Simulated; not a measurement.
Starting structure for the (100) surface of rutile TiO2 in its 1x1 cell (cut with top plane Ti, bottom plane Ti), relaxed from an ideal cut (the real face may reconstruct), outermost plane spacing 0.90 Å in the ideal cut (one of several cuts of this face), with 1 Ti a cell over the bulk's ratio, from a spin-polarised start.

```
CELL_PARAMETERS angstrom
      2.96382     0.00000     0.00000
      0.00000     4.64350     0.00000
      0.00000     0.00000    28.00000
ATOMIC_POSITIONS crystal
  Ti 0.50000 0.50000 0.29270
  O  0.00000 0.30513 0.32502
  O  0.50000 0.80513 0.34330
  Ti 0.00000 0.00000 0.37562
  O  0.50000 0.19487 0.40794
  O  0.00000 0.69487 0.42622
  Ti 0.50000 0.50000 0.45854
  O  0.00000 0.30513 0.49086
  O  0.50000 0.80513 0.50914
  Ti 0.00000 0.00000 0.54146
  O  0.50000 0.19487 0.57378
  O  0.00000 0.69487 0.59206
  Ti 0.50000 0.50000 0.62438
  O  0.00000 0.30513 0.65670
  O  0.50000 0.80513 0.67498
  Ti 0.00000 0.00000 0.70730
```

The numbers are results of PBE (plane waves to 420 eV, PAW), not measurements.

Model: 16-atom slab, O10Ti6, 11.6 Å thick at the start, 9x6x1 mesh, Fermi-Dirac 0.025 eV, dipole correction, all atoms relaxed; symmetry of the start imposed; spin-polarised from one start with parallel moments (other orders not tried), no spin-orbit, no U.

**Question.** Which atoms move most when this structure relaxes, how far, and what energy is gained?

**Answer.** the energy falls by 1.55 eV. The run ends with a moment of 4.0 μB a cell, a value that depends on the mesh. Moves over a fifth of the largest (Å, atoms counted from 1):

```tsv
atom	Δx	Δy	Δz
O2	0.00	-0.21	-0.40
O15	0.00	-0.21	0.40
Ti1	0.00	-0.05	0.27
Ti16	0.00	-0.05	-0.27
O5	0.00	0.18	-0.16
O12	0.00	0.18	0.16
O6	0.00	0.13	0.01
O11	0.00	0.13	-0.01
```

Path of the relaxation:

```tsv
step	E − E_final (eV)	largest force component (eV/Å)
1	1.548	2.636
2	0.827	1.731
3	0.449	2.667
4	0.333	1.478
5	0.042	0.412
6	0.005	0.128
7	0.000	0.025
8	0.000	0.008
```
